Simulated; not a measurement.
Start of a relaxation of BP-ML on BP-ML on BP-ML on BP-ML (BP-ML is planar boron phosphide; facing B atop P and P atop B, held by symmetry; BP-ML a predicted or substrate-bound sheet, here free):

```xyz
8
Lattice="3.2058 0.0000 0.0000 -1.6029 2.7763 0.0000 0.0000 0.0000 28.0500" Properties=species:S:1:pos:R:3 pbc="T T T"
B      0.0000     1.8509     9.0000
P      1.6029     0.9254     9.0000
B      1.6029     0.9254    12.3500
P      0.0000     1.8509    12.3500
B      0.0000     1.8509    15.7000
P      1.6029     0.9254    15.7000
B      1.6029     0.9254    19.0500
P      0.0000     1.8509    19.0500
```

The numbers are results of PBE+D3(BJ) (plane waves to 420 eV, PAW), not measurements. Scalar-relativistic, without spin–orbit coupling. Its k-point mesh 12×12×1, Fermi–Dirac width 0.01 eV. A dipole correction is on.

Held fixed: the whole cell; free forces relaxed under 0.012 eV/Å.

Problem. What does it relax into, and how much energy is released?

Solution. The energy falls by 0.138 eV, and the end has space group P3m1; the largest move of an atom within the cell is 0.766 Å (B7).

```xyz
8
Lattice="3.2058 0.0000 0.0000 -1.6029 2.7763 0.0000 0.0000 0.0000 28.0500" Properties=species:S:1:pos:R:3 pbc="T T T"
B      0.0000     1.8509     8.2412
P      1.6029     0.9254     8.2422
B      1.6029     0.9254    12.1028
P      0.0000     1.8509    12.1024
B      0.0000     1.8509    15.9399
P      1.6029     0.9254    15.9403
B      1.6029     0.9254    19.8160
P      0.0000     1.8509    19.8151
```
